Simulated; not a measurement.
The parent structure is CaO in the rock salt structure (space group Fm-3m, No. 225; a = 4.831 Å). Axes: x, y, z lie along the cube axes.

Computed with PBE, spin-orbit coupling left out, earlier PAW set.

Before the change:

| Item | Value |
|---|---|
| Band gap | 3.66 eV |

The change: biaxial strain −0.49 %, plane normal [110], relaxed out of plane (Cartesian); in-plane vectors clamped, the third vector and the atoms free.

**Question.** Predict the new energy relative to the base.

**Answer.** The energy increases by 0.5 meV/atom.

**Question.** What does the calculation give for the band gap after the change?

**Answer.** The band gap drops by 0.02 eV, from 3.66 eV to 3.64 eV.

Stability against distortions was not tested.
